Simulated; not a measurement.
## A computed series for Mg2Ge: response to strain

Base system: Mg2Ge in the anti-fluorite structure (space group Fm-3m, No. 225; a = 6.4212 Å). Axes: x, y, z lie along the cube axes.

Strains are applied to the cell and any free atomic positions relax; under biaxial strain the out-of-plane vector relaxes too; under stress the whole cell relaxes.

Calculations: plane-wave PAW DFT at the PBE level (unnamed code 420 eV), no spin-orbit coupling.

Candidates:
(a) strain tensor (xx, yy, zz, yz, xz, xy) = (+2.14, −0.92, −0.22, +0.71, +0.59, +0.71) %
(b) biaxial strain +3.20 %, plane normal [001], relaxed out of plane
(c) uniaxial strain ε_xx = +0.28 %
(d) uniaxial stress, 2 GPa compression along x

Notes on the quantities. energy relative to the base: free energy F.

Order them by energy relative to the base, highest first.

(b) biaxial strain +3.20 %, plane normal [001], relaxed out of plane (+16 meV/atom), (a) strain tensor (xx, yy, zz, yz, xz, xy) = (+2.14, −0.92, −0.22, +0.71, +0.59, +0.71) % (+4.8 meV/atom), (d) uniaxial stress, 2 GPa compression along x (+2.7 meV/atom), (c) uniaxial strain ε_xx = +0.28 % (+0.1 meV/atom)

The mesh was chosen for an insulator and is coarse for the gapless case. Stability under load was not tested beyond the relaxation. The final runs are not spin-polarised.
